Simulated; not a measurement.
Thickness series in BeNi

Take BeNi in the CsCl type structure (space group Pm-3m, No. 221; a = 2.583 Å; non-magnetic; a cell from a computed database, its experimental status unchecked) as the base. Axes: x, y, z lie along the cube axes.

Free-standing slabs (2 atom(s) a layer) normal to [110] with 15 Å of vacuum; in-plane cell held at bulk.

Computed with plane-wave PAW DFT at the PBEsol level (unnamed code 420 eV), no spin-orbit coupling.

Notes on the quantities. excess energy per area of both faces: slab less bulk energy over the cell's area: twice a surface energy; uncertain by up to 0.2 J/m²; layer's space group: with vacuum.

| case | excess energy per area of both faces | thickness between the outermost nuclei | layer's space group | shortest interatomic distance |
|---|---|---|---|---|
| base | – | – | – | 2.237 Å |
| 1 layer | – | – | Pmmm (No. 47) | 2.237 Å |
| 2 layers | 5.3 J/m² | 1.89 Å | Pmma (No. 51) | 2.203 Å |
| 3 layers | 5.2 J/m² | 3.67 Å | Pmmm (No. 47) | 2.183 Å |
| 4 layers | 5.3 J/m² | 5.60 Å | Pmma (No. 51) | 2.194 Å |
| 5 layers | 5.2 J/m² | 7.41 Å | Pmmm (No. 47) | 2.180 Å |
| 6 layers | 5.2 J/m² | 9.24 Å | Pmma (No. 51) | 2.181 Å |
| 7 layers | 5.2 J/m² | 11.08 Å | Pmmm (No. 47) | 2.181 Å |

Slab and bulk use different k-meshes, which limits the precision of the excess energy. Stability against distortions was not tested. Seeded moments were not kept for the base. All final runs are without spin polarisation. The slabs started without moments, so magnetism at their surfaces was not tested.
